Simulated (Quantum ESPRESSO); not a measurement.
**Convergence study of the plane-wave cutoff for Ge (R-3m, 2 atoms in the cell)**

```xyz
2
Lattice="2.0104 -1.1607 3.2830 0.0000 2.3214 3.2830 -2.0104 -1.1607 3.2830" Properties=species:S:1:pos:R:3 pbc="T T T"
Ge     0.0000     0.0000     0.0500
Ge     0.0000     0.0000     2.4622
```

Method of the run: PBE, PSlibrary ultrasoft (PBE) pseudopotentials (plane waves; Quantum ESPRESSO).

Base settings: ecutwfc = 30 Ry; ecutrho = 180 Ry; occupations = smearing; smearing = fermi-dirac; degauss = 0.000734986 Ry; potentials = {Ge: Ge.pbe-n-rrkjus_psl.1.0.0.UPF}; K_POINTS = automatic 6 6 6 0 0 0; conv_thr = 1e-10 Ry.

Moved along: ecutrho.

The second cell is the first with its lattice scaled by 0.98.

The mesh stays at the base's, so the ladder's end is converged at best in this setting alone.

Only quantities that move along the ladder and can be compared are tabulated.

The count of work is k-points × plane waves × bands × iterations; it is no time. 

The starting cell has typed, rounded lattice constants, without a prior relaxation at this level. Its lattice was rescaled by up to half a per cent. One atom was moved a little off its site on purpose. In the base run, with a pressure of about 3 GPa the cell is away from its equilibrium volume at this level.

```csv
ecutwfc,free energy less the last step's (meV/atom),energy of the compressed cell less the first (meV/atom),pressure (GPa),largest difference of a force vector from the last step's (eV/Å),count of work / last
10.5 Ry,111.41,48.50,1.74,0.032,0.050
12 Ry,71.24,47.99,2.39,0.006,0.060
13.5 Ry,49.24,48.15,2.95,0.000,0.072
15 Ry,39.59,48.60,3.25,0.001,0.095
16.5 Ry,33.37,48.75,3.25,0.000,0.095
18 Ry,26.23,48.44,3.14,0.003,0.13
21 Ry,15.49,46.13,3.04,0.005,0.14
24 Ry,9.44,45.30,3.00,0.001,0.17
27 Ry,4.30,45.33,3.07,0.000,0.20
30 Ry,2.29,44.94,3.13,0.000,0.23
33 Ry,1.77,44.83,3.15,0.000,0.27
36 Ry,1.55,44.83,3.15,0.000,0.31
40 Ry,1.22,44.83,3.14,0.000,0.36
45 Ry,0.67,44.83,3.14,0.000,0.49
52 Ry,0.31,44.80,3.15,0.000,0.52
60 Ry,0.20,44.80,3.15,0.000,0.76
72 Ry,0.00,44.79,3.15,0.000,1.0
```

Coarsest ecutwfc that holds the free energy within 5 meV/atom of the last step, with all finer ones: 27 Ry, at 0.20 of the last step's count of work; the step before is off by 9.4 meV/atom.

Coarsest ecutwfc that holds the energy of the compressed cell less the first within 0.2 meV/atom of the last step, with all finer ones: 30 Ry, at 0.23 of the last step's count of work; the step before is off by 0.54 meV/atom.

Coarsest ecutwfc that holds the pressure within 0.05 GPa of the last step, with all finer ones: 30 Ry, at 0.23 of the last step's count of work; the step before is off by 0.09 GPa.

The energy difference between the two cells stays within 1 meV/atom of the last step's from 24 Ry on, the total only from 45 Ry on: much of the error is common to both cells and cancels.

Two neighbours can agree and both be off: 12 Ry and 13.5 Ry differ by 0.15 meV/atom in the energy of the compressed cell less the first, yet lie about 3.4 meV/atom from the last step.

At the lowest cutoff the pressure lies 1.4 GPa under the last step's, the usual sign of Pulay stress in an incomplete plane-wave basis.
